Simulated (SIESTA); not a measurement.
Input and output of a self-consistent single point for MgZn4O5 (P3m1, 20 atoms in the cell) (SIESTA).

Computed with GGA PBEsol, numerical atomic orbitals DZP, PseudoDojo PBEsol standard norm-conserving potentials (rewritten from UPF to PSML) (SIESTA).

```
CELL_PARAMETERS angstrom
      3.27322     0.00000     0.00000
     -1.63661     2.83469     0.00000
      0.00000     0.00000    26.10783
ATOMIC_POSITIONS crystal
  Mg 0.33333 0.66667 0.27635
  Mg 0.33333 0.66667 0.07759
  Zn 0.00000 0.00000 0.97693
  Zn 0.00000 0.00000 0.77630
  Zn 0.00000 0.00000 0.57564
  Zn 0.00000 0.00000 0.37486
  Zn 0.00000 0.00000 0.17574
  Zn 0.33333 0.66667 0.87671
  Zn 0.33333 0.66667 0.67598
  Zn 0.33333 0.66667 0.47530
  O  0.00000 0.00000 0.90042
  O  0.00000 0.00000 0.69969
  O  0.00000 0.00000 0.49901
  O  0.00000 0.00000 0.29840
  O  0.00000 0.00000 0.09952
  O  0.33333 0.66667 0.80005
  O  0.33333 0.66667 0.59935
  O  0.33333 0.66667 0.39865
  O  0.33333 0.66667 0.20009
  O  0.33333 0.66667 0.00129
```

Reference input (self-consistent single point, DFT, GGA PBEsol, numerical atomic orbitals DZP, PseudoDojo PBEsol standard norm-conserving potentials (rewritten from UPF to PSML)): XC.functional = GGA; XC.authors = PBEsol; potentials = PseudoDojo PBEsol standard; PAO.BasisSize = DZP; PAO.EnergyShift = 0.005 Ry; MeshCutoff = 300 Ry; kgrid.MonkhorstPack = 8 8 1; OccupationFunction = FD; ElectronicTemperature = 10 meV; MaxSCFIterations = 150; SCF.Mixer.Method = Pulay; SCF.Mixer.Weight = 0.1. This run's input differs from it in these lines:

```diff
@@ -45,3 +45,3 @@
 PAO.EnergyShift              0.005 Ry
-MeshCutoff                   300 Ry
+MeshCutoff                   240 Ry
 %block kgrid.MonkhorstPack
```

The program printed (abridged):

```
        iscf     Eharris(eV)        E_KS(eV)     FreeEng(eV)     dDmax    Ef(eV) dHmax(eV)
   scf:    1   -52742.028123   -53034.514167   -53034.519186  1.613428 -1.498966 61.110421
   scf:    2   -49683.129517   -52039.750639   -52039.753982  2.673989 -0.535864337.325033
   scf:    3   -53203.252187   -53154.806900   -53154.807392  2.768586 -2.751487 19.632923
   scf:    4   -53203.115457   -53182.046821   -53182.046821  0.291769 -3.392943 10.390850
   scf:    5   -53194.962128   -53190.198804   -53190.198804  0.179599 -3.377775  6.332638
   [... 15 lines left out ...]
   scf:   21   -53191.174628   -53191.174628   -53191.174628  0.000026 -3.708321  0.000556
   scf:   22   -53191.174628   -53191.174628   -53191.174628  0.000018 -3.708293  0.000547
   scf:   23   -53191.174628   -53191.174628   -53191.174628  0.000016 -3.708258  0.000287
   scf:   24   -53191.174628   -53191.174628   -53191.174628  0.000005 -3.708241  0.000186
SCF Convergence by DM+H criterion
max |DM_out - DM_in|         :     0.0000049575
max |H_out - H_in|      (eV) :     0.0001858387
SCF cycle converged after 24 iterations

Using DM_out to compute the final energy and forces

siesta: E_KS(eV) =           -53191.1746

siesta: E_KS - E_eggbox =    -53191.1746

siesta: Atomic forces (eV/Ang):
     1   -0.000130    0.000075    0.059563
     2   -0.000137    0.000080    0.053983
     3    0.000909   -0.000525   -0.024741
   [... 17 lines left out ...]
   Tot    0.000053   -0.000031   -0.087616
   Max    0.164251
   Res    0.038847    sqrt( Sum f_i^2 / 3N )
   Max    0.164251    constrained

Stress tensor Voigt[x,y,z,yz,xz,xy] (kbar):       31.84       32.84       39.33       -0.00        0.01        0.87
(Free)E + p*V (eV/cell)   -53196.4168
Target enthalpy (eV/cell)   -53191.1746

   [... lines left out ...]
siesta: FreeEng =    -53191.174628
   [... lines left out ...]
siesta:     0.019870    0.000544    0.000004
siesta:     0.000544    0.020499   -0.000002
siesta:     0.000004   -0.000002    0.024551

siesta: Cell volume =        242.243211 Ang**3

siesta: Pressure (static):
siesta:                Solid            Molecule  Units
siesta:          -0.00023569         -0.00024133  Ry/Bohr**3
siesta:          -0.02164000         -0.02215811  eV/Ang**3
siesta:         -34.67110444        -35.50120256  kBar
```

The run converged in 24 iterations. Against the reference run the free energy drops by 1.1 meV/atom, the pressure hardly changes (-3.48 to -3.47 GPa), the largest force hardly changes (0.167 to 0.164 eV/Å) and the gap on the mesh stays at 1.187 eV. Single forces are less settled: along z, that on the first Mg atom goes from 0.128 to 0.060 eV/Å with the coarser real-space mesh.

The starting cell comes from a database of computed structures (which also holds hypothetical and non-ambient phases and stackings), without a prior relaxation at this level. Its lattice was rescaled by a random factor within 2.5 % of one. Values carry the incompleteness of an atom-centred basis.

Cost on one core of a shared machine: roughly 4 min.
